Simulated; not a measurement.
Terminations of the (10-11) face of Bi2Te3 against the chemical potential of Te. Δμ(Te) runs from -0.39 eV (Bi-rich) to 0 (Te-rich), a span set by the bulk's formation energy; reservoirs: rhombohedral Bi, trigonal Te. Values are surface energies in J/m², without vibrational terms. Labels give the top and bottom planes; other terminations than these are not in the comparison.

All values below come from PBE with D3(BJ) dispersion (plane waves to 420 eV, PAW).

Terminations: Bi / Bi (stoichiometric); Te / Te (excess 1 Te); Bi / Bi (excess 2 Bi).

**Question.** Which termination is lowest at each limit, and at what surface energy?

**Answer.** Bi-rich: Te / Te (excess 1 Te), 0.64 J/m²; Te-rich: Te / Te (excess 1 Te), 0.57 J/m².
